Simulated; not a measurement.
Input:

```
CELL_PARAMETERS angstrom
      3.71805     0.00000     0.00000
      0.00000     3.71805     0.00000
      1.85903    -1.85903     2.75247
ATOMIC_POSITIONS crystal
  K  0.00000 0.00000 0.00000
  F  0.50000 0.50000 0.00000
```

No spin polarisation.

Level of theory: PBE, PAW, cutoff 420 eV, scalar-relativistic without spin-orbit coupling. Settings: 11×11×11 k-points, 0.05 eV Fermi–Dirac smearing.

**Question.** Predict the pressure and band gap.

**Answer.** 
- Pressure (mean of the normal stresses, compression positive) = 1.65 GPa
- Band gap = 6.16 eV

The cells carry an imposed strain or load. No phonon test of stability was made. The cell was made from KF in the rock salt structure (space group Fm-3m, No. 225) by this change: biaxial strain −3.00 %, plane normal [001], relaxed out of plane.
